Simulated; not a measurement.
Start of a relaxation of a (5,5) germanium nanotube:

```
CELL_PARAMETERS angstrom
     23.00000     0.00000     0.00000
      0.00000    23.00000     0.00000
      0.00000     0.00000     4.05000
ATOMIC_POSITIONS crystal
  Ge 0.72294 0.54739 0.50000
  Ge 0.73523 0.60473 0.00000
  Ge 0.65251 0.66938 0.00000
  Ge 0.62874 0.72299 0.50000
  Ge 0.52382 0.72667 0.50000
  Ge 0.47309 0.75608 0.00000
  Ge 0.38604 0.69739 0.00000
  Ge 0.32771 0.69135 0.50000
  Ge 0.29178 0.59270 0.50000
  Ge 0.24814 0.55353 0.00000
  Ge 0.27706 0.45261 0.00000
  Ge 0.26477 0.39527 0.50000
  Ge 0.34749 0.33062 0.50000
  Ge 0.37126 0.27701 0.00000
  Ge 0.47618 0.27333 0.00000
  Ge 0.52691 0.24392 0.50000
  Ge 0.61396 0.30261 0.50000
  Ge 0.67229 0.30865 0.00000
  Ge 0.70822 0.40730 0.00000
  Ge 0.75186 0.44647 0.50000
```

Level of theory: PBE (plane waves to 420 eV, PAW). Mesh 1×1×18. No spin polarisation. Periodic along z alone, with about 11 Å of vacuum beside it. A hypothetical model, rolled from the flat sheet. Values not marked SOC lack spin–orbit coupling. Fermi–Dirac width 0.05 eV. Atoms and the period are free.

Task: What does it relax into, and how much energy is released?

Result: The free energy falls by 0.052 eV a period.

```
CELL_PARAMETERS angstrom
     23.00000     0.00000     0.00000
      0.00000    23.00000     0.00000
      0.00000     0.00000     4.03443
ATOMIC_POSITIONS crystal
  Ge 0.72398 0.54730 0.50000
  Ge 0.73787 0.60581 0.00000
  Ge 0.65340 0.66992 0.00000
  Ge 0.63024 0.72542 0.50000
  Ge 0.52423 0.72763 0.50000
  Ge 0.47287 0.75892 0.00000
  Ge 0.38580 0.69840 0.00000
  Ge 0.32586 0.69353 0.50000
  Ge 0.29099 0.59339 0.50000
  Ge 0.24537 0.55421 0.00000
  Ge 0.27602 0.45270 0.00000
  Ge 0.26213 0.39419 0.50000
  Ge 0.34660 0.33008 0.50000
  Ge 0.36976 0.27458 0.00000
  Ge 0.47577 0.27237 0.00000
  Ge 0.52713 0.24108 0.50000
  Ge 0.61420 0.30160 0.50000
  Ge 0.67414 0.30647 0.00000
  Ge 0.70901 0.40661 0.00000
  Ge 0.75463 0.44579 0.50000
```
